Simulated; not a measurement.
## Polytypes of Li

Each stacking of close-packed layers was relaxed in full (another structure type may lie lower); h and c name layers with hexagonal and cubic neighbours, and n counts the layers along c. The k-point meshes leave errors of the order of half a meV per atom in these differences.

All values below come from PBE (plane waves to 420 eV, PAW). Scalar-relativistic, without spin–orbit coupling.

| polytype (h, c layers) | hexagonality (%) | space group | a (Å) | c/(n a) | E − E(3C), PBE (meV/atom) |
|---|---|---|---|---|---|
| 21R (hccccch) | 29 | R-3m | 3.058 | 0.8167 | 0 |
| 6H (hcchcc) | 33 | P6_3/mmc | 3.058 | 0.8167 | 0 |
| 5H (hccch) | 40 | P-3m1 | 3.058 | 0.8168 | 0 |
| 12R (hcch) | 50 | R-3m | 3.058 | 0.8169 | 0 |
| 21R (hcchhhc) | 57 | R3m | 3.058 | 0.8170 | 0 |
| 8H (hchhhchh) | 75 | P6_3/mmc | 3.058 | 0.8170 | 0 |
| 2H (hh) | 100 | P6_3/mmc | 3.058 | 0.8179 | 0 |
